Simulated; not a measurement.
AlSb (F-43m), PBEsol with spin-orbit coupling, rigid bands: Condition of this run: hydrostatic pressure 10 GPa (the target of the relaxation). band gap 0.64 eV, N_c = 2.50e19 cm⁻³ and N_v = 1.13e19 cm⁻³ at 300 K, conductivity masses of 0.336 mₑ (electrons) and 0.359 mₑ (holes). Take k_BT = 0.02585 eV.

Task: A film of it is 3 nm thick. Estimate the confinement energies in an infinite well.

Result: ħ²π²/(2m t²) = 0.376 eV·nm²/(m/mₑ × t²) gives 124 meV for electrons and 116 meV for holes, so the gap would widen to about 0.88 eV. Finite barriers and nonparabolic bands lower this, and with several valleys or bands the heaviest mass along the normal sets the lowest level, not this average.

Task: What thermal injection velocity √(2k_BT/πm) limits a ballistic channel?

Result: 9.28e6 cm/s for electrons and 8.98e6 cm/s for holes, a ratio of √(m_h/m_e) = 1.03, for dilute carriers.

Task: Find the intrinsic carrier density and the intrinsic Fermi level.

Result: n_i = √(N_c N_v) exp(−E_g/2k_BT) = 1.68e19 × exp(−12.38) = 7.1e13 cm⁻³. The level lies (k_BT/2) ln(N_v/N_c) = -10 meV from mid-gap (positive towards the conduction band). Each 0.1 eV added to the gap lowers n_i by a factor of 6.9.

Rigid, parabolic bands with the computed gap; masses take one relaxation time for all states.
